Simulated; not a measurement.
Consider TiC in the rock salt structure (space group Fm-3m, No. 225; a = 4.333 Å; relaxed with 0.1 eV smearing). Axes: x, y, z lie along the cube axes.

All numbers come from PBE (PAW; 420 eV plane waves; without spin-orbit coupling), earlier PAW set.

Before the change:

- Volume per atom = 10.17 Å³

Modification: biaxial strain −2.13 %, plane normal [111], relaxed out of plane (Cartesian); in-plane vectors clamped, the third vector and the atoms free.

Problem. What happens to the in-plane stress, energy relative to the base and volume per atom?

Solution. The mean in-plane stress (compression positive) amounts to +12.3 GPa; the energy grows by 16 meV/atom; the volume per atom shrinks by 0.31 Å³, from 10.17 Å³ to 9.86 Å³.

No phonon test of stability was made. The final runs are not spin-polarised.
